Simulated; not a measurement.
**SnSe2: response to strain**

Start from SnSe2 in the CdI2 type structure (space group P-3m1, No. 164; layered, stacked along the Cartesian z axis).

```
CELL_PARAMETERS angstrom
      3.84018     0.00000     0.00000
     -1.92009     3.32569     0.00000
      0.00000     0.00000     6.00656
ATOMIC_POSITIONS crystal
  Sn 0.00000 0.00000 0.00000
  Se 0.33333 0.66667 0.26530
  Se 0.66667 0.33333 0.73470
```

Cartesian axes are those of the cell as printed.

Strains are applied to the cell and any free atomic positions relax.

Method: PBE-D3(BJ), no SOC.

Notes on the quantities. energy relative to the base: free energy F.

```json
[
 {"uniaxial strain ε_xx (%)": "0", "energy relative to the base (meV/atom)": "0.0"},
 {"uniaxial strain ε_xx (%)": "0.5", "energy relative to the base (meV/atom)": "0.2"},
 {"uniaxial strain ε_xx (%)": "1", "energy relative to the base (meV/atom)": "?"},
 {"uniaxial strain ε_xx (%)": "1.5", "energy relative to the base (meV/atom)": "1.8"},
 {"uniaxial strain ε_xx (%)": "2", "energy relative to the base (meV/atom)": "3.1"},
 {"uniaxial strain ε_xx (%)": "2.5", "energy relative to the base (meV/atom)": "4.8"},
 {"uniaxial strain ε_xx (%)": "3", "energy relative to the base (meV/atom)": "6.8"}
]
```

**Question.** Fit ΔE = Aε² + Bε³ (ε in %) to the rows shown and predict the withheld row.

**Answer.** Least squares on the printed values gives A = 0.828 and B = -0.024 meV/atom (largest residual 0.0 meV/atom); this predicts 0.8 meV/atom, and the run gives 0.8 meV/atom, in agreement.

Stability against distortions was not tested.
